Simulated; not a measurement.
Structure of molten In24O35F2 (periodic cell): The frame is taken from the liquid, at a set temperature of 2400 K (mean kinetic temperature of the stretch 2393 K), run with the CHGNet potential and a short-range wall. O and F atoms were pushed apart under 1.9 Å during the dynamics, to hinder bonds among them. The volume is set by the preparation, not predicted. It is a model cell: composition and starting density were chosen by hand, and all elements were melted together. Levels lie close to the Fermi energy in this frame, and no moments were tried. The stretch lasted under a few ps.

```
In24F2O35
1.0
    9.52753     0.00000     0.00000
    0.00000     9.52753     0.00000
    0.00000     0.00000     9.52753
In O F
24 35 2
Direct
  0.33038   0.79856   0.09666
  0.81830   0.91144   0.66305
  0.68926   0.45255   0.73228
  0.11738   0.15210   0.13037
  0.09298   0.63397   0.11420
  0.85301   0.09370   0.33244
  0.18193   0.98916   0.43376
  0.87654   0.97309   0.00890
  0.96880   0.28468   0.54711
  0.35599   0.35667   0.23282
  0.53927   0.00538   0.23922
  0.56649   0.15311   0.59447
  0.23161   0.06396   0.83086
  0.55624   0.75837   0.81731
  0.75663   0.29431   0.08621
  0.43222   0.31834   0.89990
  0.67071   0.63816   0.05213
  0.16408   0.79560   0.74402
  0.60805   0.46319   0.40857
  0.17382   0.63003   0.45001
  0.03082   0.37037   0.90181
  0.87451   0.74056   0.35861
  0.48179   0.78881   0.50555
  0.31306   0.35121   0.59902
  0.12762   0.44399   0.56570
  0.15141   0.36116   0.10359
  0.19421   0.18813   0.32899
  0.27812   0.61104   0.21235
  0.96806   0.18783   0.98329
  0.68082   0.01385   0.41933
  0.46657   0.29332   0.41089
  0.63308   0.44637   0.19721
  0.25371   0.99297   0.04221
  0.46784   0.54384   0.71603
  0.30478   0.87495   0.60873
  0.99723   0.59099   0.32556
  0.74399   0.08240   0.13015
  0.86180   0.74716   0.11842
  0.37276   0.83962   0.88053
  0.87168   0.32438   0.74175
  0.34349   0.84776   0.33094
  0.95823   0.05634   0.52299
  0.74256   0.65215   0.83077
  0.86066   0.29560   0.35156
  0.46053   0.12711   0.79407
  0.68080   0.64988   0.49049
  0.00467   0.77201   0.55013
  0.55535   0.79003   0.10120
  0.03829   0.91492   0.28676
  0.21401   0.16376   0.62144
  0.38438   0.61109   0.45681
  0.03769   0.97654   0.79830
  0.08189   0.64851   0.89101
  0.24683   0.32617   0.83239
  0.66317   0.30989   0.88455
  0.51310   0.20560   0.10759
  0.60987   0.91122   0.64933
  0.75080   0.90244   0.87569
  0.48136   0.53541   0.97977
  0.68502   0.31971   0.52094
  0.88979   0.48275   0.01404
```

Method: PBE, scalar-relativistic without spin-orbit coupling (plane waves to 420 eV, PAW). Sampling: the zone centre alone; Fermi-Dirac width 0.1 eV; no spin polarisation. One k-point is coarse where levels lie close to the Fermi energy, as here: forces can move by some tenths of an eV/Å on a denser mesh.

What static pressure (without the ions' kinetic part) does the frame have on this sampling and cutoff?

5.93 GPa

Give the DFT forces beside those of the CHGNet potential, and the mean absolute difference of the components.


```tsv
atom	Fx	Fy	Fz	Fx CHGNet	Fy CHGNet	Fz CHGNet
In1	1.96	-0.41	0.11	1.70	-0.51	0.53
In2	3.80	-0.10	0.26	3.47	0.14	0.18
In3	0.77	2.52	0.85	0.29	2.11	0.54
In4	1.39	-1.53	1.87	1.47	-1.32	1.61
In5	-3.83	-1.27	-0.73	-3.35	-1.03	-0.75
In6	1.73	-2.48	-0.86	2.00	-2.52	-0.81
In7	0.19	0.56	1.54	0.18	0.42	1.52
In8	2.90	-1.37	0.32	3.02	-1.27	0.23
In9	1.51	0.18	0.26	1.41	0.08	0.46
In10	-0.83	-0.35	-1.78	-0.90	-0.45	-1.62
In11	-0.03	0.40	-1.81	-0.09	0.25	-1.46
In12	-1.24	-3.19	0.89	-0.95	-2.97	0.87
In13	2.22	1.41	-1.27	1.98	1.35	-1.15
In14	-0.69	1.14	-0.24	-0.63	0.55	-0.36
In15	-1.42	0.74	-0.06	-1.45	0.76	0.00
In16	4.90	0.77	3.30	4.98	0.85	3.00
In17	3.52	-3.73	0.62	3.25	-3.80	0.33
In18	-1.63	-2.26	1.38	-1.31	-1.74	1.15
In19	-1.22	4.18	-3.02	-1.15	4.06	-2.73
In20	-1.43	-0.10	-0.40	-0.80	-0.11	-0.61
In21	2.28	1.95	-2.75	2.11	1.84	-2.47
In22	-2.29	2.84	0.37	-2.17	2.66	0.39
In23	1.11	0.64	-0.19	0.89	0.30	-0.21
In24	0.31	0.63	0.38	0.72	0.84	0.25
O25	-0.53	0.70	-0.40	-0.79	0.63	-0.30
O26	1.18	1.62	0.06	1.05	1.52	0.20
O27	0.48	0.04	-0.04	0.61	0.26	-0.15
O28	0.64	-0.67	0.04	0.19	-0.67	-0.53
O29	-1.91	-1.75	0.79	-1.88	-1.63	0.89
O30	-2.76	-0.35	0.13	-2.90	-0.28	0.02
O31	-1.21	-0.09	1.51	-1.22	-0.24	1.21
O32	0.50	1.00	-0.60	0.56	1.03	-0.28
O33	-1.43	2.15	0.71	-1.29	1.89	0.62
O34	0.68	-1.24	-0.51	0.84	-1.07	-0.36
O35	-0.53	0.52	-1.09	-0.46	0.43	-0.91
O36	2.96	-3.03	-1.60	2.75	-2.88	-1.61
O37	-0.18	-0.37	1.96	-0.21	-0.62	1.76
O38	0.25	0.56	0.79	0.32	0.67	0.79
O39	-1.35	-0.71	-0.61	-1.37	-0.60	-0.61
O40	1.47	0.58	-1.19	1.58	0.42	-0.95
O41	1.26	2.48	-0.76	1.10	2.88	-1.03
O42	-0.73	0.37	0.92	-0.69	0.32	0.93
O43	-0.43	-1.54	-0.54	-0.32	-1.48	-0.55
O44	0.61	2.03	-0.81	0.66	2.08	-0.98
O45	-0.07	0.03	-1.47	-0.19	0.01	-1.27
O46	0.58	0.66	-0.58	0.63	0.74	-0.49
O47	0.21	0.10	0.86	0.07	-0.05	1.01
O48	-2.53	4.39	2.01	-2.44	4.56	2.06
O49	-1.35	0.51	-1.17	-1.45	0.76	-1.12
O50	-0.48	-1.39	-0.78	-0.59	-1.40	-0.86
O51	0.48	-2.91	0.42	0.82	-2.82	0.44
O52	-0.62	-1.15	0.63	-0.87	-1.20	0.61
O53	0.64	-0.31	0.28	0.72	-0.72	0.54
O54	-3.78	-0.07	-0.99	-3.67	0.05	-1.07
O55	-1.15	-0.40	0.95	-0.90	-0.51	0.81
O56	-2.02	0.14	1.17	-2.04	-0.01	1.42
O57	-2.15	-0.36	-0.70	-1.97	-0.31	-0.68
O58	-1.81	-0.36	-2.78	-1.99	-0.51	-2.62
O59	-0.48	-0.38	-0.64	-0.43	0.05	-0.29
F60	2.66	-2.08	3.78	2.08	-1.83	3.45
F61	-1.04	0.08	1.20	-1.00	0.03	1.06
```
(forces in eV/Å)
Mean absolute difference 0.160 eV/Å against an r.m.s. DFT component of 1.57 eV/Å.
